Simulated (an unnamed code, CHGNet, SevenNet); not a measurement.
**Equilibrium volume per atom of B4C (Cm, No. 8, 15 atoms in the cell; start mp-1238815) at several levels of theory**

No measured value is used here.

| level (code) | value (Å³/atom) |
|---|---|
| CHGNet 0.3.0 | 7.31 |
| SevenNet-0 | 7.25 |
| PBE (unnamed code) | 7.26 |
| PBEsol (unnamed code) | 7.17 |
| r²SCAN (unnamed code) | [?] |

Problem. Fill in the missing entries.

Solution. 
- r²SCAN (unnamed code), value (Å³/atom): 7.22

CHGNet 0.3.0, SevenNet-0, PBE, PBEsol, r²SCAN: the relaxation could not lower the start's symmetry, so the cell can be a saddle point above a distorted one. The unnamed code's density-functional and Hartree–Fock values are scalar-relativistic unless marked +SOC, with PAW data made under PBE.

Machine-learned potentials (CHGNet 0.3.0, SevenNet-0) are trained on DFT data: a solid inside that data is no test of them.

A start named mp-… is a Materials Project structure, which need not be a measured phase.
